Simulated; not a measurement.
The parent structure is Zr in the hcp (Mg type) structure (space group P6_3/mmc, No. 194; a = 3.2308 Å, c = 5.1793 Å; relaxed with 0.1 eV smearing). Axes: x lies along a and z along c of the hexagonal cell.

Method: plane-wave PAW DFT at the PBE level (unnamed code 420 eV), no spin-orbit coupling, earlier PAW set.

Base values:

The shortest interatomic distance is 319.1 pm.

One thing is altered: uniaxial strain ε_xx = −4.08 %, all other strain components held at zero; the atoms relax in the strained cell.

### Question
What happens to the shortest interatomic distance and stress?

### Answer
The shortest interatomic distance falls by 9.25 pm, from 319.1 pm to 309.9 pm; the stress (xx, yy, zz, yz, xz, xy; compression positive) is (5.9, 3.1, 2.8, 0.0, 0.0, 0.0) GPa.

Whether these cells are dynamically stable was not tested. All final runs are without spin polarisation.
